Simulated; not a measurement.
# A computed series for Fe: response to strain

Consider Fe in the bcc (W type) structure (space group Im-3m, No. 229; ferromagnetic; relaxed with 0.1 eV smearing).

```xyz
1
Lattice="-1.3937 1.3937 1.3937 1.3937 -1.3937 1.3937 1.3937 1.3937 -1.3937" Properties=species:S:1:pos:R:3 pbc="T T T"
Fe     0.0000     0.0000     0.0000
```

Cartesian axes are those of the cell as printed.

Strains are applied to the cell and any free atomic positions relax; under biaxial strain the out-of-plane vector relaxes too; under stress the whole cell relaxes.

All numbers come from plane-wave PAW DFT at the PBEsol level (unnamed code 420 eV), no spin-orbit coupling.

Notes on the quantities. pressure: mean of the normal stresses, compression positive; energy relative to the base: free energy F.

| change | pressure | largest site moment | energy relative to the base |
|---|---|---|---|
| base | 0.0 GPa | 2.12 μB | 0 meV/atom |
| biaxial strain +0.24 %, plane normal [001], relaxed out of plane | -0.5 GPa | 2.12 μB | +0.1 meV/atom |
| biaxial strain +1.04 %, plane normal [001], relaxed out of plane | -2.1 GPa | 2.14 μB | +2.2 meV/atom |
| isotropic strain −2.99 % | 25.2 GPa | 1.94 μB | +68 meV/atom |
| isotropic strain +0.48 % | -3.1 GPa | 2.14 μB | ? |
| uniaxial strain ε_xx = +0.83 % | ? | 2.13 μB | +0.7 meV/atom |
| uniaxial stress, 5 GPa compression along z | – | 2.11 μB | +3.8 meV/atom |

### Question
Complete the table.

### Answer

- isotropic strain +0.48 %, energy relative to the base: +1.5 meV/atom
- uniaxial strain ε_xx = +0.83 %, pressure: -1.8 GPa

The magnetic state is the one reached from the starting moments; the real material's order can differ, and small cells can't hold many antiferromagnetic ones. Stability under load was not tested beyond the relaxation. The base started in Fmmm and relaxed to Im-3m at this level.
